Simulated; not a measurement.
A periodic model of rock-salt LiF, Li interstitial: The frame is taken from a snapshot of dynamics held at 700 K (mean kinetic temperature of the stretch 646 K), run with the CHGNet potential and a short-range wall. The name is that of the starting crystal, which the dynamics can distort; the cell is held at a set size, which can lie a per cent or two off the relaxed lattice, and any defect was built in by hand and is neutral. The stretch lasted under a few ps.

```yaml
crystal:
  lattice:
    - [8.07245, 0.00000, 0.00000]
    - [0.00000, 8.07245, 0.00000]
    - [0.00000, 0.00000, 8.07245]
  atoms:
    - { symbol: Li, position: [0.00581, 0.98473, 0.01661] }
    - { symbol: F, position: [0.25516, 0.00980, 0.97952] }
    - { symbol: Li, position: [0.02426, 0.25110, 0.21614] }
    - { symbol: F, position: [0.26008, 0.26044, 0.21780] }
    - { symbol: Li, position: [0.26688, 0.98268, 0.23933] }
    - { symbol: F, position: [0.99585, 0.01622, 0.24991] }
    - { symbol: Li, position: [0.26718, 0.24137, 0.99390] }
    - { symbol: F, position: [0.01202, 0.24764, 0.00440] }
    - { symbol: Li, position: [0.01553, 0.97214, 0.49563] }
    - { symbol: F, position: [0.26312, 0.00448, 0.50657] }
    - { symbol: Li, position: [0.98862, 0.22829, 0.75942] }
    - { symbol: F, position: [0.24104, 0.22806, 0.75861] }
    - { symbol: Li, position: [0.29377, 0.97240, 0.75354] }
    - { symbol: F, position: [0.02963, 0.97266, 0.74937] }
    - { symbol: Li, position: [0.28174, 0.23800, 0.47152] }
    - { symbol: F, position: [0.96843, 0.27206, 0.47971] }
    - { symbol: Li, position: [0.98452, 0.51411, 0.00753] }
    - { symbol: F, position: [0.28907, 0.51076, 0.00795] }
    - { symbol: Li, position: [0.99590, 0.73525, 0.23974] }
    - { symbol: F, position: [0.24228, 0.75303, 0.25594] }
    - { symbol: Li, position: [0.25542, 0.49262, 0.24918] }
    - { symbol: F, position: [0.00089, 0.49482, 0.24944] }
    - { symbol: Li, position: [0.24137, 0.76243, 0.01589] }
    - { symbol: F, position: [0.97889, 0.76032, 0.04136] }
    - { symbol: Li, position: [0.99136, 0.50246, 0.49041] }
    - { symbol: F, position: [0.23519, 0.47878, 0.48316] }
    - { symbol: Li, position: [0.98723, 0.73700, 0.75102] }
    - { symbol: F, position: [0.24909, 0.72410, 0.75158] }
    - { symbol: Li, position: [0.23424, 0.49882, 0.75925] }
    - { symbol: F, position: [0.98164, 0.49413, 0.73868] }
    - { symbol: Li, position: [0.23135, 0.72050, 0.50416] }
    - { symbol: F, position: [0.00499, 0.74275, 0.48187] }
    - { symbol: Li, position: [0.50548, 0.01911, 0.97593] }
    - { symbol: F, position: [0.76085, 0.99690, 0.99667] }
    - { symbol: Li, position: [0.48460, 0.25528, 0.25371] }
    - { symbol: F, position: [0.73896, 0.27288, 0.21918] }
    - { symbol: Li, position: [0.73666, 0.94906, 0.20071] }
    - { symbol: F, position: [0.51911, 0.98515, 0.25893] }
    - { symbol: Li, position: [0.73440, 0.25745, 0.97563] }
    - { symbol: F, position: [0.51635, 0.24587, 0.02038] }
    - { symbol: Li, position: [0.50487, 0.99984, 0.51150] }
    - { symbol: F, position: [0.73928, 0.00503, 0.50246] }
    - { symbol: Li, position: [0.49471, 0.24991, 0.75852] }
    - { symbol: F, position: [0.74933, 0.24947, 0.76206] }
    - { symbol: Li, position: [0.73881, 0.01872, 0.75808] }
    - { symbol: F, position: [0.51491, 0.00029, 0.73779] }
    - { symbol: Li, position: [0.74943, 0.30973, 0.55190] }
    - { symbol: F, position: [0.50478, 0.22750, 0.48836] }
    - { symbol: Li, position: [0.51933, 0.51901, 0.98929] }
    - { symbol: F, position: [0.74408, 0.51604, 0.98034] }
    - { symbol: Li, position: [0.48564, 0.74240, 0.26010] }
    - { symbol: F, position: [0.74664, 0.73620, 0.26848] }
    - { symbol: Li, position: [0.76577, 0.49909, 0.27031] }
    - { symbol: F, position: [0.50789, 0.51476, 0.26069] }
    - { symbol: Li, position: [0.75242, 0.75327, 0.02040] }
    - { symbol: F, position: [0.51335, 0.76598, 0.00487] }
    - { symbol: Li, position: [0.48225, 0.52387, 0.50981] }
    - { symbol: F, position: [0.73692, 0.51574, 0.51643] }
    - { symbol: Li, position: [0.51280, 0.73479, 0.74860] }
    - { symbol: F, position: [0.74495, 0.77348, 0.75660] }
    - { symbol: Li, position: [0.70410, 0.50741, 0.75865] }
    - { symbol: F, position: [0.48741, 0.49324, 0.75801] }
    - { symbol: Li, position: [0.73559, 0.75064, 0.51330] }
    - { symbol: F, position: [0.49296, 0.75404, 0.48920] }
    - { symbol: Li, position: [0.81937, 0.13137, 0.37121] }
```

The numbers are results of PBE, scalar-relativistic without spin-orbit coupling (plane waves to 420 eV, PAW), not measurements. Sampling: a 2×2×2 Γ-centred mesh; Fermi-Dirac width 0.01 eV; collinear spin, started from moments on atoms next to the defect (it ended at a net 0.0 μB; no other start was tried, so the spin state can be metastable).

**Question.** What static pressure (without the ions' kinetic part) does the frame have on this sampling and cutoff?

**Answer.** 8.91 GPa

**Question.** Give the forces on the atoms.

**Answer.** 
```tsv
atom	Fx	Fy	Fz
Li1	0.04	0.77	-0.80
F2	0.48	-1.07	1.22
Li3	0.00	0.41	0.61
F4	-0.07	-0.58	1.15
Li5	0.15	0.37	0.39
F6	-0.29	-0.20	0.41
Li7	-0.39	0.40	-0.38
F8	-0.48	0.22	-0.98
Li9	0.55	0.08	0.66
F10	-0.30	-0.32	-0.60
Li11	1.05	0.10	0.03
F12	0.78	0.91	-0.29
Li13	-1.53	0.38	-0.49
F14	-0.92	0.16	-0.05
Li15	-0.84	0.01	0.65
F16	-0.36	-0.78	0.06
Li17	0.05	-0.58	-0.25
F18	-0.99	0.08	-0.07
Li19	0.23	-0.15	2.04
F20	0.15	0.02	-0.37
Li21	0.10	0.22	-0.39
F22	-0.09	0.33	-0.53
Li23	0.47	-0.52	-0.43
F24	0.58	-0.36	-2.00
Li25	0.34	-0.16	0.31
F26	0.69	0.40	0.42
Li27	0.08	0.33	-0.19
F28	0.25	0.51	-0.14
Li29	-0.09	-0.58	0.17
F30	0.32	0.31	0.43
Li31	0.31	0.46	-0.05
F32	-0.38	0.01	0.43
Li33	0.02	-0.64	0.68
F34	-0.24	0.35	-0.58
Li35	1.04	0.11	-0.28
F36	0.55	-0.31	0.65
Li37	-0.46	0.23	0.90
F38	-0.65	0.28	-0.59
Li39	0.70	0.13	1.61
F40	-0.75	-0.13	-1.39
Li41	-0.11	-0.22	-0.74
F42	0.30	-1.13	0.87
Li43	-0.63	-0.07	-0.30
F44	-0.39	0.12	-0.34
Li45	0.64	-0.88	-0.33
F46	-0.29	0.15	0.91
Li47	-0.16	-0.74	-0.34
F48	0.28	1.16	0.36
Li49	-0.76	-0.07	0.99
F50	0.31	-0.11	0.38
Li51	0.30	0.15	-0.26
F52	0.31	0.13	-0.49
Li53	-0.71	-0.13	-0.26
F54	-0.32	-0.48	0.11
Li55	-0.47	-0.37	-0.76
F56	-0.26	-0.03	-0.19
Li57	0.04	-0.43	-0.64
F58	-0.28	0.47	0.01
Li59	-0.45	0.62	0.27
F60	0.00	-0.83	-0.35
Li61	1.61	0.27	-0.08
F62	0.13	0.04	-0.62
Li63	0.23	0.36	-0.32
F64	-0.08	-0.36	1.12
Li65	0.65	1.15	-0.98
```
(forces in eV/Å)
